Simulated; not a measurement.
SiC under load (space group I-4m2), PBE with spin-orbit coupling, rigid bands. Condition of this run: biaxial stress in (001) of -20 GPa (compression positive) (the target of the relaxation). Band gap 0.53 eV, N_c = 5.39e18 cm⁻³ and N_v = 9.56e18 cm⁻³ at 300 K, conductivity masses along z (a = (0.00, 2.30, 2.09) Å; b = (2.30, 0.00, 2.09) Å; c = (2.30, 2.30, 0.00) Å) of 0.611 mₑ (electrons) and 0.444 mₑ (holes). Take k_BT = 0.02585 eV.

### Question
A film of it is 8 nm thick, with its normal along the direction named. Estimate the confinement energies in an infinite well.

### Answer
ħ²π²/(2m t²) = 0.376 eV·nm²/(m/mₑ × t²) gives 9.62 meV for electrons and 13.2 meV for holes, so the gap would widen to about 0.55 eV. Finite barriers and nonparabolic bands lower this, and with several valleys or bands the heaviest mass along the normal sets the lowest level, not this average.

### Question
Find the intrinsic carrier density and the intrinsic Fermi level.

### Answer
n_i = √(N_c N_v) exp(−E_g/2k_BT) = 7.18e18 × exp(−10.25) = 2.5e14 cm⁻³. The level lies (k_BT/2) ln(N_v/N_c) = 7 meV from mid-gap (positive towards the conduction band). Each 0.1 eV added to the gap lowers n_i by a factor of 6.9.

### Question
What built-in voltage has an abrupt junction with N_A = 1e16 and N_D = 1e18 cm⁻³, all dopants ionised?

### Answer
V_bi = E_g/e − (k_BT/e) ln(N_c N_v/(N_A N_D)) = 0.53 − 0.02585 × 8.55 = 0.31 V, for the computed gap.

Rigid bands with the computed gap; masses take one relaxation time for all states. Geometry: cell and atoms relaxed with PBEsol.
